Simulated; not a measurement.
Given:

A slab with vacuum along the third vector:

```
CELL_PARAMETERS angstrom
      2.52547     0.00000     0.00000
      0.00000     7.57640     0.00000
      0.00000     0.00000    28.00000
ATOMIC_POSITIONS crystal
  C  0.00000 0.57290 0.29734
  C  0.50000 0.65823 0.30681
  C  0.50000 0.28925 0.29254
  C  0.00000 0.38079 0.28929
  C  0.00000 0.03644 0.32751
  C  0.50000 0.11411 0.31432
  C  0.50000 0.76619 0.35291
  C  0.00000 0.87994 0.36134
  C  0.00000 0.50050 0.38250
  C  0.50000 0.60510 0.38847
  C  0.50000 0.22558 0.40354
  C  0.00000 0.32692 0.40547
  C  0.00000 0.94281 0.41712
  C  0.50000 0.05387 0.42802
  C  0.50000 0.66842 0.44182
  C  0.00000 0.77927 0.45100
  C  0.00000 0.38899 0.46466
  C  0.50000 0.49934 0.47310
  C  0.50000 0.10933 0.48417
  C  0.00000 0.21984 0.49457
  C  0.00000 0.83572 0.50543
  C  0.50000 0.94622 0.51583
  C  0.50000 0.55622 0.52690
  C  0.00000 0.66656 0.53534
  C  0.00000 0.27628 0.54900
  C  0.50000 0.38714 0.55818
  C  0.50000 0.00169 0.57198
  C  0.00000 0.11274 0.58288
  C  0.00000 0.72863 0.59453
  C  0.50000 0.82998 0.59646
  C  0.50000 0.45045 0.61153
  C  0.00000 0.55506 0.61750
  C  0.00000 0.17561 0.63866
  C  0.50000 0.28936 0.64709
  C  0.50000 0.94145 0.68568
  C  0.00000 0.01912 0.67249
  C  0.00000 0.67477 0.71071
  C  0.50000 0.76631 0.70746
  C  0.50000 0.39733 0.69319
  C  0.00000 0.48265 0.70266
```

Set-up: 40 atoms, 11.6 Å thick at the start; mesh 10x4x1; 0.025 eV smearing; dipole correction on; single point; on the structure that PBE left under its start's symmetry; no spin (no spin-polarised run to compare, though such a face may carry moments), no spin-orbit, no U. The slab shows no gap on its mesh.

Problem. What is the computed ionisation potential (bulk valence edge below the top vacuum level) (unnamed code with r2SCAN, at the PBE geometry)?

Solution. 6.11 eV

Problem. What is the computed work function of the top face (r2SCAN, at the PBE geometry)?

Solution. 4.87 eV

Problem. What surface energy (mean of both faces) does r2SCAN, at the PBE geometry give?

Solution. 5.13 J/m^2
